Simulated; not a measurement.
Consider Bi2SO2 (space group Pnnm, No. 58; a = 3.823 Å, b = 11.907 Å, c = 3.819 Å; a cell from a computed database, its experimental status unchecked).

Calculations: plane-wave PAW DFT at the PBEsol level (unnamed code 420 eV), no SOC.

Base values:

```
Quantity                       Value
-------------------  ---------------
Band gap                     0.77 eV
Smallest direct gap          1.10 eV
Gap character        indirect, (0.44, 0, 0) → Γ
```

It is then changed as follows: every lattice vector is stretched by 1.29 %; the atoms relax in the strained cell.

Q: Predict the new band gap.

A: The band gap increases by 0.04 eV (0.77 eV → 0.81 eV).

Q: Estimate the effect on the energy relative to the base.

A: The energy goes up by 5.1 meV/atom.

Q: Predict the new smallest direct gap.

A: The smallest direct gap goes up by 0.062 eV, from 1.10 eV to 1.17 eV.

Q: Predict the new gap character.

A: The gap character becomes indirect, T → Γ (base: indirect, (0.44, 0, 0) → Γ).

Spin-orbit coupling, missing from the scalar runs, can matter with Bi. No phonon test of stability was made.
